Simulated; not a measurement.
Starting geometry of a relaxation of a model of amorphous In₉Ga₉Zn₉O₃₉B₂, as a machine-learned potential (CHGNet) left it. It is a model cell: composition and starting density were chosen by hand, and all elements were melted together.

```
CELL_PARAMETERS angstrom
      9.49757     0.00000     0.00000
      0.00000     9.49757     0.00000
      0.00000     0.00000     9.49757
ATOMIC_POSITIONS crystal
  In 0.79812 0.74650 0.47899
  In 0.57647 0.32567 0.64505
  In 0.85791 0.56657 0.13248
  In 0.91933 0.35915 0.45029
  In 0.64773 0.82542 0.80573
  In 0.88959 0.52381 0.76799
  In 0.02576 0.22217 0.13619
  In 0.53835 0.53680 0.97709
  In 0.10529 0.03548 0.44756
  Ga 0.77316 0.16556 0.94872
  Ga 0.11897 0.67543 0.49669
  Ga 0.11011 0.19735 0.80496
  Ga 0.15305 0.69440 0.99768
  Ga 0.45237 0.66255 0.51184
  Ga 0.27386 0.51705 0.78396
  Ga 0.45494 0.09939 0.88218
  Ga 0.71775 0.11063 0.34750
  Ga 0.60328 0.45558 0.31611
  Zn 0.97269 0.89072 0.80757
  Zn 0.28101 0.87187 0.71746
  Zn 0.43303 0.20555 0.18014
  Zn 0.21391 0.42093 0.28494
  Zn 0.92153 0.90639 0.19682
  Zn 0.45980 0.03833 0.51167
  Zn 0.56457 0.88213 0.18385
  Zn 0.24378 0.98260 0.06326
  Zn 0.83142 0.11245 0.64477
  O  0.73411 0.60412 0.31092
  O  0.26312 0.14005 0.90115
  O  0.18662 0.35495 0.69527
  O  0.16062 0.86087 0.88331
  O  0.09455 0.02222 0.21224
  O  0.22271 0.61647 0.33534
  O  0.43830 0.74483 0.32470
  O  0.84596 0.74462 0.72442
  O  0.96535 0.56061 0.53709
  O  0.72401 0.31203 0.35462
  O  0.81323 0.12714 0.13642
  O  0.15999 0.28341 0.45804
  O  0.74760 0.90265 0.30810
  O  0.95960 0.25075 0.91994
  O  0.61233 0.75019 0.01242
  O  0.24122 0.27867 0.15613
  O  0.99244 0.42024 0.23965
  O  0.79517 0.00198 0.83697
  O  0.80897 0.34746 0.65673
  O  0.97321 0.74213 0.07998
  O  0.90631 0.13083 0.43545
  O  0.08437 0.56124 0.85723
  O  0.60180 0.75615 0.58672
  O  0.60274 0.22699 0.87132
  O  0.51157 0.40480 0.15479
  O  0.64407 0.11925 0.56447
  O  0.27521 0.65982 0.62305
  O  0.28368 0.93212 0.52037
  O  0.31983 0.58791 0.96273
  O  0.00821 0.82446 0.44145
  O  0.46845 0.94969 0.75988
  O  0.03849 0.06451 0.68124
  O  0.47403 0.48289 0.76573
  O  0.37430 0.22643 0.58586
  O  0.26078 0.78360 0.14945
  O  0.49423 0.47637 0.47547
  O  0.52295 0.07491 0.31350
  O  0.45211 0.02250 0.06215
  O  0.76363 0.48898 0.95346
  B  0.30877 0.71811 0.26567
  B  0.24840 0.29028 0.57492
```

Method: PBE, scalar-relativistic without spin-orbit coupling (plane waves to 420 eV, PAW). Sampling: the zone centre alone; Fermi-Dirac width 0.02 eV; no spin polarisation. The cell may change its volume and shape.

Cut-offs for bonds: In-In 3.12 Å, In-Ga 2.90 Å, In-Zn 2.90 Å, In-O 2.58 Å, In-B 2.49 Å, Ga-Ga 2.68 Å, Ga-Zn 2.68 Å, Ga-O 2.34 Å, Ga-B 2.27 Å, Zn-Zn 2.68 Å, Zn-O 2.58 Å, Zn-B 2.27 Å, O-O 1.58 Å, O-B 1.80 Å, B-B 1.97 Å. Two cations that share two anions don't count as bonded, nor two that share one unless they lie closer than In-In 3.04 Å, In-Ga 2.82 Å, In-Zn 2.82 Å, In-B 2.42 Å, Ga-Ga 2.61 Å, Ga-Zn 2.61 Å, Ga-B 2.20 Å, Zn-Zn 2.61 Å, Zn-B 2.20 Å, B-B 1.80 Å.

Task: What does the relaxation do?

Result: The energy falls by 6 meV/atom in 15 steps, and the largest force component goes from 0.35 to 0.025 eV/Å. Self-consistency was reached. The volume changes by +1.5 %, to 870.0 Å³ (the energy change holds a step of up to some meV/atom where a fresh plane-wave basis is taken at the new cell). Stress components of up to 0.0 GPa stay. Mean coordination at one set of cut-offs (metal atoms count anions alone where O, N, F or Cl are present): In 5.33 to 5.22, Ga 4.44 to 4.44, Zn 4.44 to 4.44, O 3.44 to 3.41, B 3.00 to 3.00.

Task: How do the atoms move (Å, apart from the cell's own change and a common shift)?

Result: 
| atom | dx | dy | dz |
|---|---|---|---|
| O52 | -0.17 | 0.11 | 0.13 |
| O39 | 0.06 | 0.23 | 0.01 |
| O48 | 0.11 | 0.09 | -0.15 |
| Zn22 | 0.07 | 0.05 | -0.19 |
| O37 | 0.09 | 0.06 | -0.13 |
| O29 | -0.03 | -0.17 | 0.02 |
| O64 | 0.05 | 0.15 | 0.05 |
| O63 | 0.12 | 0.03 | 0.10 |
| Zn24 | 0.04 | 0.15 | 0.05 |
| O55 | 0.07 | 0.12 | -0.01 |
| O53 | 0.09 | 0.10 | -0.03 |
| O57 | 0.04 | -0.02 | 0.12 |
| O56 | -0.09 | -0.06 | 0.07 |
| O44 | 0.04 | 0.02 | -0.12 |
| In9 | -0.02 | -0.12 | -0.05 |
| O60 | -0.04 | -0.06 | 0.10 |
| Ga17 | 0.05 | 0.09 | -0.05 |
| O65 | 0.03 | -0.05 | 0.08 |
| Ga10 | 0.01 | -0.10 | -0.02 |
| O41 | 0.01 | -0.09 | 0.03 |
| Ga16 | -0.01 | -0.09 | 0.03 |
| O61 | 0.01 | 0.07 | 0.07 |
| Zn27 | 0.05 | 0.08 | -0.01 |
| Zn19 | -0.02 | -0.05 | -0.07 |
| Zn23 | -0.04 | 0.00 | -0.08 |
| Ga15 | -0.05 | -0.03 | 0.06 |
| In4 | 0.05 | 0.05 | -0.04 |
| In2 | 0.01 | 0.01 | 0.08 |
| O51 | -0.03 | -0.07 | 0.02 |
| B68 | -0.01 | 0.08 | 0.03 |
| O31 | -0.02 | -0.04 | -0.07 |
| O38 | -0.02 | -0.08 | 0.00 |
| O32 | -0.03 | -0.05 | -0.06 |
| O30 | -0.03 | -0.02 | 0.07 |
| Ga11 | 0.01 | -0.08 | 0.00 |
| In7 | -0.04 | -0.01 | 0.07 |
| Zn26 | 0.02 | -0.06 | 0.05 |
| In8 | -0.06 | 0.01 | 0.05 |
| Zn25 | 0.04 | -0.05 | 0.04 |
| In3 | -0.03 | 0.03 | -0.06 |
| O49 | -0.06 | 0.04 | -0.02 |
| O42 | -0.03 | -0.06 | 0.00 |
| O33 | 0.04 | -0.06 | -0.01 |
| Zn20 | 0.01 | 0.06 | -0.03 |
| O45 | 0.00 | -0.06 | 0.03 |
| O43 | -0.01 | -0.06 | -0.02 |
| O36 | -0.03 | -0.01 | -0.05 |
| Ga13 | -0.04 | 0.01 | -0.03 |
| Zn21 | -0.04 | -0.01 | 0.04 |
| O66 | -0.05 | -0.01 | -0.01 |
| Ga12 | -0.01 | -0.05 | -0.01 |
| O59 | -0.01 | 0.04 | -0.03 |
| Ga14 | 0.01 | -0.03 | 0.03 |
| O62 | -0.02 | -0.03 | -0.03 |
| In1 | -0.02 | -0.02 | -0.04 |
| O28 | -0.01 | 0.03 | -0.03 |
| In6 | -0.03 | -0.02 | -0.03 |
| Ga18 | 0.02 | 0.03 | 0.02 |
| O47 | -0.03 | 0.01 | -0.01 |
| O50 | -0.02 | -0.02 | 0.02 |
| O58 | 0.02 | 0.02 | -0.02 |
| O40 | 0.00 | 0.02 | 0.02 |
| B67 | 0.00 | -0.03 | -0.01 |
| O35 | -0.01 | -0.01 | -0.03 |
| O34 | -0.02 | 0.00 | 0.00 |
| O46 | 0.02 | 0.01 | 0.00 |
| O54 | 0.01 | -0.01 | 0.01 |
| In5 | 0.01 | -0.01 | 0.00 |
